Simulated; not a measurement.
Report: zincblende GaN (F-43m), uniaxial stress along [001]

Cell and atoms are relaxed with PBEsol to each stress (compression positive); bands and masses by PBE with spin-orbit coupling, rigid bands (plane waves, PAW). Strains are changes of length against the unloaded cell.

Space group F-43m (No. 216); a = b = c = 4.498 Å, α = β = γ = 90.00°

```json
[
 {"atom": "Ga", "site": "4a", "symmetry": "-43m", "x": "0.0000", "y": "0.0000", "z": "0.0000"},
 {"atom": "N", "site": "4d", "symmetry": "-43m", "x": "0.7500", "y": "0.7500", "z": "0.7500"}
]
```
(The calculation used a cell of 2 atoms; values per cell refer to that cell.)

| stress (GPa) | strain [001] (%) | strain [100] (%) | gap (eV) | mₑ* [001] | mₑ* [100] | mₕ* [001] | mₕ* [100] |
|---|---|---|---|---|---|---|---|
| -20.00 | 9.72 | -2.92 | 1.233 | 0.165 | 0.134 | 1.00 | 0.61 |
| -12.00 | 6.20 | -1.99 | 1.456 | 0.171 | 0.150 | 0.98 | 0.64 |
| -4.00 | 2.25 | -0.77 | 1.656 | 0.172 | 0.164 | 0.99 | 0.75 |
| 0 | 0 | 0 | 1.752 | 0.171 | 0.171 | 0.98 | 0.98 |
| 4.00 | -2.58 | 0.94 | 1.698 | 0.168 | 0.177 | 0.53 | 0.95 |
| 12.00 | -9.72 | 3.78 | 1.564 | 0.157 | 0.189 | 0.24 | 0.96 |

[001] is the direction of the load; [010] strains as [100]. Masses are conductivity masses at 300 K in electron masses.

**Question.** From the two loads next to zero, find the Young modulus and the ratio of transverse to axial strain.

**Answer.** Between -4.00 and 4.00 GPa the strain along [001] changes by -4.83 % and that along [100] by 1.71 %. The modulus is 8.00/0.0483 = 166 GPa and the ratio of the strains 0.35 (PBEsol, atoms relaxed). Along [001] C₁₁ = E(1 − ν)/((1 + ν)(1 − 2ν)) and C₁₂ = C₁₁ν/(1 − ν), which gives C₁₁ ≈ 270 GPa and C₁₂ ≈ 148 GPa.

**Question.** Is the response still linear at the largest tension?

**Answer.** The modulus predicts 12.08 % at -20.00 GPa; the table has 9.72 %, so the crystal is stiffer there.

**Question.** How fast does the gap move on either side of zero load?

**Answer.** Under tension, (1.656 − 1.752) eV over -4.00 GPa = 24 meV/GPa, or about -4.3 eV per unit strain; under compression, (1.698 − 1.752) eV over 4.00 GPa = -14 meV/GPa, or about 2.1 eV per unit strain. The two slopes part by 38 meV/GPa; gaps are resolved to about 0.01 eV, which allows 5 meV/GPa, so they differ, even in sign: the gap has a turning point near zero load.

**Question.** Take the carrier density and the relaxation time as fixed, so that ρ ∝ m*. What gauge factor (Δρ/ρ)/ε follows for current along [001] at the loads next to zero?

**Answer.** holes at 4.00 GPa: (0.53/0.98 − 1)/-0.0258 ≈ 18. These are means over a finite load; the small-strain gauge factor differs, most where the load has already emptied the upper valleys or bands. Carriers and loads whose mass moves by under 12 % aren't resolved and aren't listed. The change of shape, which adds a term of order 1 to 2, and that of the scattering between valleys or bands are left out.

Masses are those of dilute carriers in rigid bands with one relaxation time, without polarons. Third decimals of gaps are kept for the arithmetic. Every relaxation keeps the zincblende phase (space group I-4m2 under this load), so a transition, a distortion that breaks the symmetry or fracture can't show.

GaN (F-43m) is not the form stable at room temperature and pressure; it is a metastable, high-pressure, high- or low-temperature or hypothetical form.
